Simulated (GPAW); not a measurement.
```yaml
crystal:
  lattice:
    - [0.00000, 3.58484, 3.58484]
    - [3.58484, 0.00000, 3.58484]
    - [3.58484, 3.58484, 0.00000]
  atoms:
    - { symbol: C, position: [0.00279, 0.00279, 0.99721] }
    - { symbol: C, position: [0.00000, 0.00000, 0.50000] }
    - { symbol: C, position: [0.00000, 0.50000, 0.00000] }
    - { symbol: C, position: [0.00000, 0.50000, 0.50000] }
    - { symbol: C, position: [0.50000, 0.00000, 0.00000] }
    - { symbol: C, position: [0.50000, 0.00000, 0.50000] }
    - { symbol: C, position: [0.50000, 0.50000, 0.00000] }
    - { symbol: C, position: [0.50000, 0.50000, 0.50000] }
    - { symbol: C, position: [0.12500, 0.12500, 0.12500] }
    - { symbol: C, position: [0.12500, 0.12500, 0.62500] }
    - { symbol: C, position: [0.12500, 0.62500, 0.12500] }
    - { symbol: C, position: [0.12500, 0.62500, 0.62500] }
    - { symbol: C, position: [0.62500, 0.12500, 0.12500] }
    - { symbol: C, position: [0.62500, 0.12500, 0.62500] }
    - { symbol: C, position: [0.62500, 0.62500, 0.12500] }
    - { symbol: C, position: [0.62500, 0.62500, 0.62500] }
```

Computed with PBE, GPAW PAW datasets PBE (gpaw-data 1.0.1) (plane waves; GPAW).

The set-up and first iterations of a GPAW log for C (Imm2, 16 atoms in the cell):

```
Input parameters:
  convergence: {bands: -2,
                density: 1e-05,
                energy: 1e-05}
  kpts: {gamma: True,
         size: (6, 6, 6)}
  maxiter: 120
  mode: {ecut: 950.0,
         name: pw}
  nbands: -4
  occupations: {fixmagmom: False,
                name: fermi-dirac,
                width: 0.01}
  symmetry: {symmorphic: False,
             tolerance: 0.0005}
  xc: PBE

species:
  C:
    name: Carbon
    Z: 6.0
    valence: 4
    core: 2
    charge: 0.0
    file: C.PBE.gz

    # Using partial waves for C as LCAO basis

Reference energy: -16442.049848  # eV

Spin-paired calculation

Convergence criteria:
 Maximum [total energy] change in last 3 cyles: 1e-05 eV / valence electron
 Maximum integral of absolute [dens]ity change: 1e-05 electrons / valence electron
 Maximum integral of absolute [eigenst]ate change: 4e-08 eV^2 / valence electron
 Maximum number of scf [iter]ations: 120

Symmetries present (total): 4
   [... lines left out ...]
   3 C      3.584836    1.792418    1.792418    ( 0.0000,  0.0000,  0.0000)
   4 C      0.000000    1.792418    1.792418    ( 0.0000,  0.0000,  0.0000)
   5 C      1.792418    3.584836    1.792418    ( 0.0000,  0.0000,  0.0000)
   6 C      1.792418    1.792418    3.584836    ( 0.0000,  0.0000,  0.0000)
   7 C      3.584836    3.584836    3.584836    ( 0.0000,  0.0000,  0.0000)
   8 C      0.896209    0.896209    0.896209    ( 0.0000,  0.0000,  0.0000)
   9 C      2.688627    2.688627    0.896209    ( 0.0000,  0.0000,  0.0000)
  10 C      2.688627    0.896209    2.688627    ( 0.0000,  0.0000,  0.0000)
  11 C      4.481045    2.688627    2.688627    ( 0.0000,  0.0000,  0.0000)
  12 C      0.896209    2.688627    2.688627    ( 0.0000,  0.0000,  0.0000)
  13 C      2.688627    4.481045    2.688627    ( 0.0000,  0.0000,  0.0000)
  14 C      2.688627    2.688627    4.481045    ( 0.0000,  0.0000,  0.0000)
  15 C      4.481045    4.481045    4.481045    ( 0.0000,  0.0000,  0.0000)

Unit cell:
           periodic     x           y           z      points  spacing
  1. axis:    yes    0.000000    3.584836    3.584836    40     0.1035
  2. axis:    yes    3.584836    0.000000    3.584836    40     0.1035
  3. axis:    yes    3.584836    3.584836    0.000000    40     0.1035

  Lengths:   5.069724   5.069724   5.069724
  Angles:   60.000000  60.000000  60.000000

Effective grid spacing dv^(1/3) = 0.1129
     iter     time        total  log10-change:
                         energy   eigst   dens
iter:   1 --:--:--  -149.395525   +0.34
iter:   2 --:--:--  -148.957497   -1.33  -0.85
iter:   3 --:--:--  -146.772045   -0.44  -0.87
iter:   4 --:--:--  -146.338283   -1.71  -1.18
iter:   5 --:--:--  -146.214131   -2.14  -1.29
iter:   6 --:--:--  -145.688797   -1.45  -1.34
iter:   7 --:--:--  -145.672476   -2.65  -2.10
iter:   8 --:--:--  -145.671462   -2.01  -2.43
iter:   9 --:--:--  -145.668126   -2.28  -2.48
iter:  10 --:--:--  -145.669535   -2.27  -3.11
iter:  11 --:--:--  -145.668515   -2.12  -2.73
iter:  12 --:--:--  -145.668328   -2.09  -3.13
iter:  13 --:--:--  -145.668327c  -2.18  -3.92
iter:  14 --:--:--  -145.668328c  -1.78  -3.99
iter:  15 --:--:--  -145.668326c  -2.15  -4.01
iter:  16 --:--:--  -145.668324c  -1.96  -4.03
iter:  17 --:--:--  -145.668324c  -1.97  -4.16
iter:  18 --:--:--  -145.668326c  -1.86  -4.14
iter:  19 --:--:--  -145.668324c  -1.88  -4.10
iter:  20 --:--:--  -145.668323c  -1.85  -4.31
iter:  21 --:--:--  -145.668322c  -1.97  -4.54
iter:  22 --:--:--  -145.668323c  -2.17  -4.81
iter:  23 --:--:--  -145.668322c  -2.22  -4.92
iter:  24 --:--:--  -145.668323c  -2.37  -4.98
iter:  25 --:--:--  -145.668323c  -2.47  -4.84
iter:  26 --:--:--  -145.668323c  -2.67  -5.25c
iter:  27 --:--:--  -145.668323c  -2.84  -5.47c
iter:  28 --:--:--  -145.668323c  -3.06  -5.59c
iter:  29 --:--:--  -145.668323c  -3.07  -5.73c
   [... lines left out ...]
```

Problem. Will this run converge, and how will it end?

Solution. The run ended unconverged after 120 iterations. It gives no final result for the task that was set. The log goes on:

```
   [... 86 lines left out ...]
iter: 117 --:--:--  -145.668323c  -6.41  -14.23c
iter: 118 --:--:--  -145.668323c  -6.38  -14.22c
iter: 119 --:--:--  -145.668323c  -6.38  -14.24c
iter: 120 --:--:--  -145.668323c  -6.46  -14.24c

Did not converge!

Here are some tips:

1) Make sure the geometry and spin-state is physically sound.
2) Use less aggressive density mixing.
3) Solve the eigenvalue problem more accurately at each scf-step.
4) Use a smoother distribution function for the occupation numbers.
5) Try adding more empty states.
6) Use enough k-points.
7) Don't let your structure optimization algorithm take too large steps.
8) Solve the Poisson equation more accurately.
9) Better initial guess for the wave functions.

See details here:

    https://gpaw.readthedocs.io/documentation/convergence.html
Traceback (most recent call last):
   [... frames left out ...]
gpaw.KohnShamConvergenceError: Did not converge!  See text output for help.
```

The starting cell has typed, rounded lattice constants, without a prior relaxation at this level. Its lattice was rescaled by up to half a per cent. For this run, on top of that: 2 x 2 x 2 supercell, one C atom moved by 0.02 angstrom along z.

The run was DFT PBE, plane waves, GPAW PAW datasets PBE (gpaw-data 1.0.1). Main settings of its input:

| setting | value |
|---|---|
| mode | pw |
| ecut | 950 eV |
| xc | PBE |
| kpts | 6 6 6 |
| mesh shift (steps) | 0 0 0 |
| occupations.name | fermi-dirac |
| occupations.width | 0.01 eV |
| nbands | -4 |
| convergence.density | 1e-05 e/electron |
| convergence.energy | 1e-05 eV/electron |
| convergence.bands | -2 |
| symmetry.symmorphic | false |
